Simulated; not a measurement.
CsCl-type AlPd (cell taken from a computed entry) was calculated with PBE (PAW).

Numerical settings: plane-wave cutoff 520 eV, 18×18×18 k mesh, Fermi–Dirac smearing 0.05 eV, scalar-relativistic PAW data made under PBE.

Computed at the level's own relaxed cell.

**Question.** Estimate the lattice constant a and bulk modulus that the calculation returns.

**Answer.** 
- lattice constant a = 3.076 Å
- bulk modulus = 155 GPa

Note: the relaxation could not lower the start's symmetry, so the cell can be a saddle point above a distorted one; the bulk modulus is −V dP/dV from two relaxed cells at ±2 % in volume.

Cost on a shared machine: roughly 25 core-seconds.
